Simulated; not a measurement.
Take AgI in the rock salt structure (space group Fm-3m, No. 225; a = 6.0312 Å; a model cell, its experimental status unchecked) as the base.

One thing is altered: cell and atoms relaxed at a pressure of 3 GPa.

Levels (PAW): PBE-D3(BJ) (420 eV, scalar-relativistic without spin-orbit coupling); HSE06 (420 eV, no spin-orbit coupling); PBE+SOC (420 eV, spin-orbit coupling included).

One geometry, relaxed with PBE-D3(BJ), under each level:

```tsv
level	band gap	lowest conduction level above the VBM at special points	electron mass
PBE-D3(BJ)	0.38 eV	X 0.38 eV; Γ 1.15 eV; K 1.95 eV	0.46 mₑ along k, 0.21 mₑ across (off the special points)
HSE06	[?]	[?]	–
PBE+SOC	0.14 eV	X 0.14 eV; Γ 0.91 eV; K 1.71 eV; U 1.71 eV	0.46 mₑ along k, 0.21 mₑ across (at X)
```

**Question.** Give the withheld HSE06 results.

**Answer.** 
- HSE06, band gap: 1.48 eV
- HSE06, lowest conduction level above the VBM at special points: X 1.48 eV; Γ 2.34 eV; K 3.05 eV

Single points use the geometry relaxed with PBE-D3(BJ). HSE06 was sampled on its mesh, a few special points and the semilocal edge points, so its gap is an upper bound. The spin-orbit shifts are approximate. Spin-orbit coupling, missing from the scalar runs, can matter with I. Load acts through the strain it causes; cell and atoms are relaxed under it. Masses are band curvatures over ±0.01 Å⁻¹ around the edge. Along k means along the line from Γ to the band edge. Whether these cells are dynamically stable was not tested. The base started in Pnma and relaxed to Fm-3m at this level. This is not the structure that AgI has at room temperature and ambient pressure. The zero or small gap of AgI under pressure 3 GPa can change with the level of theory.
